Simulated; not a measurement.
# From total energies to the order of phases: HfO2 with one O vacancy

Cells of 16 cation and 32 anion sites of HfO2, atoms and cell relaxed at PBE from the phase named, static lattice at 0 K. Energies are per cation site over the monoclinic cell of the same make-up. A vacancy empties an O site. Where both kinds of O site were run, the lower is taken. These are ordered model cells; other placings weren't searched. A relaxation keeps the symmetry of its start, so cells that end above P1 had no distortion open that lowers it, and may be saddles; none was kicked.

Plane-wave PAW runs of the program, PBE at 420 eV, r2SCAN at 500 eV on the PBE geometry, without spin–orbit coupling or a Hubbard term. No spin polarisation.

| phase | total energy of the cell, PBE (eV) | volume (Å³) | highest filled to lowest empty level, PBE (eV) | space group at the end |
|---|---|---|---|---|
| monoclinic | -269215.713 | 566.6 | 1.47 | P1 |
| polar orthorhombic | -269214.582 | 545.5 | 1.50 | P1 |
| antipolar orthorhombic | -269214.823 | 540.9 | 1.48 | P1 |
| tetragonal | -269213.369 | 544.8 | 1.38 | Cmm2 |

Question: Give each phase's energy per cation site against the monoclinic cell, and name the lowest of the phases shown.

Answer: 
- polar orthorhombic: (-269214.582 − (-269215.713)) eV / 16 = +71 meV
- antipolar orthorhombic: (-269214.823 − (-269215.713)) eV / 16 = +56 meV
- tetragonal: (-269213.369 − (-269215.713)) eV / 16 = +146 meV

The monoclinic cell is the lowest of those shown, at 0 K; surfaces, strain and heat, which films add, aren't in these numbers. On the same geometries r2SCAN gives +52 meV (polar orthorhombic), +32 meV (antipolar orthorhombic), +129 meV (tetragonal).
